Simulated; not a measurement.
**MgS: tensor shear ε_xy = +2.00 %**

Consider MgS in the rock salt structure (space group Fm-3m, No. 225; a = 5.230 Å). Axes: x, y, z lie along the cube axes.

Modification: tensor shear ε_xy = +2.00 % (engineering shear γ = 0.0400); the atoms relax in the strained cell.

Calculations: DFT with PBE, PAW potentials and a 420 eV plane-wave cutoff, scalar-relativistic without spin-orbit coupling. k-mesh 11×11×11 (Γ-centred); smearing 0.05 eV (Fermi–Dirac).

Shortest interatomic distance: 2.615 Å (base 2.615 Å)
Energy relative to the base (free energy F): +4.8 meV/atom
Pressure (mean of the normal stresses, compression positive): 0.03 GPa (base 0.00 GPa)
Band gap: 2.51 eV (base 2.76 eV)
Gap character: indirect, Γ → X
Smallest direct gap: 3.39 eV (base 3.60 eV)
Valence-band top at Γ (three highest levels, from the VBM): 0.00, -0.19, -0.36 eV (base 0.00, 0.00, 0.00 eV)
Stress (xx, yy, zz, yz, xz, xy; compression positive): (0.08, 0.08, -0.06, 0.00, 0.00, -2.16) GPa

Stability against distortions was not tested. k-point labels follow each cell's own Brillouin zone.
